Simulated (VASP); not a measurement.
**AgI: stress against strain**

AgI (wurtzite, P6_3mc, 33.441 Å³/atom and stress up to 0.14 GPa in the relaxed cell, c along z) under an equal strain ε along x and y, with z held. PBEsol in VASP (plane waves, PAW), 480 eV, 12×12×4 Γ-centred mesh, Gaussian smearing 0.05 eV; ions are relaxed, or left where forces stay under 0.02 eV/Å, within the symmetry of each cell. Stress is positive for a compressed cell.

Here s stands for strain and y for stress xx.

```csv
strain (%),stress xx (GPa)
-3.00,?
-1.50,1.26
-1.00,0.85
0.00,0.04
0.50,-0.30
1.00,-0.64
1.50,-0.98
```

Taking a straight line for y over the 6 complete rows: Means: s 0.083333, y 0.038. About the means, the sum of products is -5.0192 and the sum of squares of s is 6.7083; the slope is their ratio. Least squares gives y = 0.101 - 0.7482·s. Residuals (row less fit): 0.037, 0.001, -0.061, -0.027, 0.007, 0.041; standard error 0.043 (degrees of freedom: 4). The slope gives the elastic constants C11 + C12 = 75 ± 2 GPa (± standard error of the fit, which holds the terms cut off).

Task: What does the fit predict for y at s = -3.00, and how far is the calculated value from it?

Result: y = 0.101 - 0.7482 × (-3.0) = 2.346 GPa. The calculation gives 2.62 GPa, 0.274 GPa above the prediction (7.6 % of the range of y in the table). The row lies outside the fitted rows, so this is an extrapolation. From the scatter of the fitted rows alone, a prediction at this place has a standard error of 0.070 GPa, so the miss is 3.9 times that.

A polynomial of degree 2 through the 11 other runs of the series gives 2.62 there, so most of the miss is curvature that the fit leaves out. Spin-orbit coupling is left out, which can shift these values for the heavy elements here. Rows are the converged runs of the series near zero and its far end, less any whose ions stayed unrelaxed beside relaxed ones; series whose fitted rows scatter by over a few per cent of the range, as at a crossing or softening among them, aren't shown in this form. Most that stay on the fit to the last digits aren't either.
